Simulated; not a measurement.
Defect migration in silicon: interstitial H, charge state +1. The step: several atoms move together, H the farthest; the atom moves 1.95 Å along (0.25, 0.00, 0.25) of the unit cell; the moving atom starts with neighbours 2 Si at 1.60 Å and ends with 2 Si at 1.60 Å. DFT values are from the program (plane-wave PAW, 420 eV unless said) in a cell of 64 host sites, spin-restricted, static, with no finite-size correction. The charge state is imposed; whether it is stable for some Fermi level was not computed. Sites that were not tried may lie lower. For the PBE band: the program found a first-order saddle point.

| Level | Forward barrier (eV) | Cost of the band or of the saddle's single point |
|---|---|---|
| CHGNet universal potential (has no charge state), its own band | 0.68 | - |
| PBE, a 2×2×2 k-point mesh shifted by half a step, band relaxed | 0.42 | very roughly 90 core-minutes |
| PBE, a 3×3×3 k-point mesh shifted by half a step, same geometries | 0.42 | about 5 core-minutes (a rough figure) |
| r2SCAN at 500 eV, a 2×2×2 k-point mesh shifted by half a step, same geometries | … | roughly 2.8 core-minutes |

### Question
Complete the blanks.

### Answer

- r2SCAN at 500 eV, a 2×2×2 k-point mesh shifted by half a step, same geometries, Forward barrier (eV): 0.51

The program is a quantum-chemistry and plane-wave code.
